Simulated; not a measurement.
Consider this model of molten Si$_{18}$Na$_{12}$O$_{42}$. The frame is taken from the liquid, at a set temperature of 1700 K (mean kinetic temperature of the stretch 1717 K), run with the CHGNet potential and a short-range wall. O atoms were pushed apart under 1.9 Å during the dynamics, to hinder bonds among them. The volume is set by the preparation, not predicted. It is a model cell: composition and starting density were chosen by hand, and all elements were melted together. The stretch lasted under a few ps.

```yaml
crystal:
  lattice:
    - [10.09339, 0.00000, 0.00000]
    - [0.00000, 10.09339, 0.00000]
    - [0.00000, 0.00000, 10.09339]
  atoms:
    - { symbol: Si, position: [0.96479, 0.05233, 0.77886] }
    - { symbol: Si, position: [0.74390, 0.88219, 0.95485] }
    - { symbol: Si, position: [0.61039, 0.84581, 0.22967] }
    - { symbol: Si, position: [0.52043, 0.58198, 0.10454] }
    - { symbol: Si, position: [0.25866, 0.24767, 0.43672] }
    - { symbol: Si, position: [0.22723, 0.00812, 0.95113] }
    - { symbol: Si, position: [0.88754, 0.35079, 0.75741] }
    - { symbol: Si, position: [0.83061, 0.34267, 0.43859] }
    - { symbol: Si, position: [0.63604, 0.43174, 0.91036] }
    - { symbol: Si, position: [0.24928, 0.45326, 0.17382] }
    - { symbol: Si, position: [0.41462, 0.24134, 0.03843] }
    - { symbol: Si, position: [0.46543, 0.91514, 0.84510] }
    - { symbol: Si, position: [0.01898, 0.59050, 0.68107] }
    - { symbol: Si, position: [0.48843, 0.11142, 0.31537] }
    - { symbol: Si, position: [0.98639, 0.59205, 0.44965] }
    - { symbol: Si, position: [0.00619, 0.08738, 0.48407] }
    - { symbol: Si, position: [0.09298, 0.66192, 0.18699] }
    - { symbol: Si, position: [0.44779, 0.60426, 0.80140] }
    - { symbol: Na, position: [0.16173, 0.87634, 0.66681] }
    - { symbol: Na, position: [0.85104, 0.86286, 0.48817] }
    - { symbol: Na, position: [0.51479, 0.36263, 0.35961] }
    - { symbol: Na, position: [0.78979, 0.55885, 0.18716] }
    - { symbol: Na, position: [0.92083, 0.87439, 0.24493] }
    - { symbol: Na, position: [0.50040, 0.13501, 0.58852] }
    - { symbol: Na, position: [0.32949, 0.59132, 0.49479] }
    - { symbol: Na, position: [0.68540, 0.14755, 0.09374] }
    - { symbol: Na, position: [0.17957, 0.69865, 0.92792] }
    - { symbol: Na, position: [0.22468, 0.92643, 0.27852] }
    - { symbol: Na, position: [0.26307, 0.31788, 0.76021] }
    - { symbol: Na, position: [0.72350, 0.67733, 0.72113] }
    - { symbol: O, position: [0.12754, 0.00934, 0.08400] }
    - { symbol: O, position: [0.59081, 0.97565, 0.95011] }
    - { symbol: O, position: [0.04458, 0.70459, 0.77774] }
    - { symbol: O, position: [0.30759, 0.14295, 0.95206] }
    - { symbol: O, position: [0.80954, 0.35562, 0.61142] }
    - { symbol: O, position: [0.97747, 0.65480, 0.30207] }
    - { symbol: O, position: [0.41553, 0.50307, 0.20287] }
    - { symbol: O, position: [0.93257, 0.02822, 0.61809] }
    - { symbol: O, position: [0.30301, 0.36308, 0.04188] }
    - { symbol: O, position: [0.89133, 0.18891, 0.44811] }
    - { symbol: O, position: [0.01573, 0.44128, 0.76365] }
    - { symbol: O, position: [0.69196, 0.83736, 0.37013] }
    - { symbol: O, position: [0.04896, 0.96134, 0.39970] }
    - { symbol: O, position: [0.44981, 0.59622, 0.95511] }
    - { symbol: O, position: [0.41667, 0.99174, 0.72029] }
    - { symbol: O, position: [0.58412, 0.48467, 0.76477] }
    - { symbol: O, position: [0.22385, 0.63212, 0.28177] }
    - { symbol: O, position: [0.88303, 0.63292, 0.56824] }
    - { symbol: O, position: [0.11648, 0.59528, 0.54010] }
    - { symbol: O, position: [0.13082, 0.52589, 0.08486] }
    - { symbol: O, position: [0.64198, 0.50067, 0.05620] }
    - { symbol: O, position: [0.48841, 0.20277, 0.17831] }
    - { symbol: O, position: [0.73157, 0.89044, 0.12787] }
    - { symbol: O, position: [0.30772, 0.56192, 0.73812] }
    - { symbol: O, position: [0.52098, 0.73191, 0.15657] }
    - { symbol: O, position: [0.75358, 0.42152, 0.33453] }
    - { symbol: O, position: [0.97404, 0.43726, 0.43199] }
    - { symbol: O, position: [0.60859, 0.16831, 0.40984] }
    - { symbol: O, position: [0.35232, 0.11373, 0.37951] }
    - { symbol: O, position: [0.49094, 0.95736, 0.26000] }
    - { symbol: O, position: [0.12574, 0.02614, 0.81777] }
    - { symbol: O, position: [0.78625, 0.37720, 0.88933] }
    - { symbol: O, position: [0.50446, 0.75678, 0.76586] }
    - { symbol: O, position: [0.31535, 0.87042, 0.91720] }
    - { symbol: O, position: [0.54994, 0.29731, 0.94798] }
    - { symbol: O, position: [0.04342, 0.77795, 0.09129] }
    - { symbol: O, position: [0.12802, 0.18192, 0.52757] }
    - { symbol: O, position: [0.85744, 0.95080, 0.84612] }
    - { symbol: O, position: [0.92684, 0.19926, 0.79885] }
    - { symbol: O, position: [0.36705, 0.30673, 0.53953] }
    - { symbol: O, position: [0.21356, 0.36401, 0.32383] }
    - { symbol: O, position: [0.74085, 0.72278, 0.91338] }
```

Calculation: PBE, scalar-relativistic without spin-orbit coupling (plane waves to 420 eV, PAW). Sampling: the zone centre alone; Fermi-Dirac width 0.1 eV; no spin polarisation.

**Question.** What static pressure (without the ions' kinetic part) does the frame have on this sampling and cutoff?

**Answer.** 1.25 GPa

**Question.** Which atoms bear the largest forces, and how large is the r.m.s. force component?

**Answer.** O59 (6.52 eV/Å along [-0.95, 0.16, 0.26]), Si6 (6.48 eV/Å along [-0.82, -0.23, 0.52]), Si4 (6.01 eV/Å along [-0.96, 0.23, -0.15]), Si14 (5.97 eV/Å along [0.96, -0.27, -0.05]), Si8 (5.57 eV/Å along [0.75, -0.10, 0.65]), O34 (4.89 eV/Å along [0.88, 0.46, 0.08]), Si7 (3.96 eV/Å along [-0.82, -0.55, -0.14]), O72 (3.89 eV/Å along [0.00, 0.84, 0.54]). The r.m.s. component is 1.59 eV/Å.
